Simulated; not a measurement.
The parent structure is KNbO3 in the cubic perovskite structure (space group Pm-3m, No. 221; a = 3.987 Å). Axes: x, y, z lie along the cube axes.

Method: PBEsol (PAW, no SOC), earlier PAW set.

Strains are applied to the cell and any free atomic positions relax.

One change was made to it. Results:

```json
[
 {"quantity": "band gap", "base": "1.53 eV", "after": "1.51 eV"},
 {"quantity": "energy relative to the base (free energy F)", "base": "0 meV/atom", "after": "+0.9 meV/atom"}
]
```

**Question.** Name the change that was made.
A) tensor shear ε_xy = +0.79 %
B) strain tensor (xx, yy, zz, yz, xz, xy) = (−0.68, +2.83, +1.93, −1.02, +0.26, +0.88) %
C) isotropic strain +1.92 %

**Answer.** A, tensor shear ε_xy = +0.79 %. For comparison, the band gap in the other runs: strain tensor (xx, yy, zz, yz, xz, xy) = (−0.68, +2.83, +1.93, −1.02, +0.26, +0.88) % gives 1.38 eV; isotropic strain +1.92 % gives 1.42 eV.

No phonon test of stability was made. Many cubic perovskites are stable only at high temperature; tilts and polar distortions were not tested. This is not the structure that KNbO3 has at room temperature and ambient pressure.
